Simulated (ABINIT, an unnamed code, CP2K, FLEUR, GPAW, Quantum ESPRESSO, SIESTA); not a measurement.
**Code comparison for AuBr (I4_1/amd, 8 atoms in the cell)**

Self-consistent single point.

```xyz
8
Lattice="-3.5847 3.5847 4.5839 3.5847 -3.5847 4.5839 3.5847 3.5847 -4.5839" Properties=species:S:1:pos:R:3 pbc="T T T"
Au     1.7923     3.5847     3.4380
Au     0.0000     1.7923     1.1460
Au    -1.7923     3.5847     3.4380
Au     0.0000     5.3770     1.1460
Br     3.5847     0.0000     4.1011
Br     0.0000     0.0000     6.3930
Br     0.0000     0.0000     2.7748
Br     3.5847     0.0000     0.4829
```

All programs got the same cell, k-point mesh and kind of occupations (some realise fixed ones as a very narrow smearing) (in the unnamed code's words: kpoints.mp_grid.grid = 3 3 3; scf.occupations.method = fixed); potentials, basis and cutoffs are each program's usual ones.

```json
[
 {"code": "GPAW", "model": "PBEsol, GPAW PAW datasets PBEsol (made by gpaw-setup)", "pressure (GPa)": "-0.21", "largest force (eV/Å)": "0.126", "gap on the mesh (eV)": "1.932", "k-points": "6", "cutoff": "600 eV"},
 {"code": "FLEUR", "model": "PBEsol, all-electron FLAPW (FLEUR), scalar-relativistic valence", "pressure (GPa)": "–", "largest force (eV/Å)": "0.155", "gap on the mesh (eV)": "1.941", "k-points": "6", "cutoff": "Kmax 3.8 1/bohr"},
 {"code": "unnamed code", "model": "PBEsol, PAW files made with PBE", "pressure (GPa)": "-1.31", "largest force (eV/Å)": "0.196", "gap on the mesh (eV)": "1.927", "k-points": "6", "cutoff": "default"},
 {"code": "CP2K", "model": "PBEsol, GPW, DZVP-MOLOPT-SR-GTH basis, GTH-PBE potentials (GTH_POTENTIALS)", "pressure (GPa)": "1.63", "largest force (eV/Å)": "0.657", "gap on the mesh (eV)": "1.800", "k-points": "14", "cutoff": "grid 500 Ry"},
 {"code": "Quantum ESPRESSO", "model": "PBEsol, PseudoDojo standard norm-conserving (PBESOL) pseudopotentials", "pressure (GPa)": "-1.33", "largest force (eV/Å)": "0.204", "gap on the mesh (eV)": "1.925", "k-points": "6", "cutoff": "80 Ry"},
 {"code": "ABINIT", "model": "PBEsol, PAW (JTH v2.0 PBE PAW, files made for PBE)", "pressure (GPa)": "-0.85", "largest force (eV/Å)": "0.048", "gap on the mesh (eV)": "1.942", "k-points": "6", "cutoff": "707 eV"},
 {"code": "SIESTA", "model": "GGA PBEsol, numerical atomic orbitals TZP, PseudoDojo PBEsol standard norm-conserving potentials (rewritten from UPF to PSML)", "pressure (GPa)": "-3.25", "largest force (eV/Å)": "0.239", "gap on the mesh (eV)": "1.948", "k-points": "14", "cutoff": "grid 400 Ry"}
]
```

A dash marks a value that a program does not give, or that is left out as unsure.

Gaps are read on the mesh.

The spread over the programs that give each value: pressure within 4.88 GPa; largest force within 0.609 eV/Å; gap on the mesh within 0.148 eV.

The starting cell comes from a database of computed structures (which also holds hypothetical and non-ambient phases and stackings), without a prior relaxation at this level. On the unnamed code's run: Spin-orbit coupling is off.

**Question.** Why do the programs differ, and what cannot be compared?

**Answer.** Differences of this kind can come from the potentials, where these differ, and from what each basis and cutoff leave unconverged. The valence holds different numbers of electrons (GPAW 72, FLEUR 96, the unnamed code 104, CP2K 72, Quantum ESPRESSO 104, ABINIT 72, SIESTA 104). The zero of total energies and Fermi levels follows the potentials and each program's conventions, so they are not compared here. CP2K and SIESTA use small atom-centred bases, whose incompleteness enters pressures, forces and empty levels differently from a plane-wave cutoff. FLEUR treats all electrons, but the usual bases taken here (sphere radii, linearisation, local orbitals, empty states) were not tested for convergence, so the values are no reference for the others. The unnamed code's pressure is given at a fixed set of plane waves, as the other plane-wave codes print theirs. The programs reduce the same mesh by symmetry to different extents, which changes the work and not the result. In the pressure, CP2K (by 2.70) and SIESTA (by 2.17) lie more than 1 GPa from the median of the plane-wave programs. In the gap, CP2K (by 0.129) lies more than 0.12 eV from the median of the plane-wave programs. In the force vectors, GPAW (by 0.249), CP2K (by 0.779), Quantum ESPRESSO (by 0.082) and SIESTA (by 0.361) lie more than 0.08 eV/Å from the median of the plane-wave programs.

Keys are those of the unnamed code.
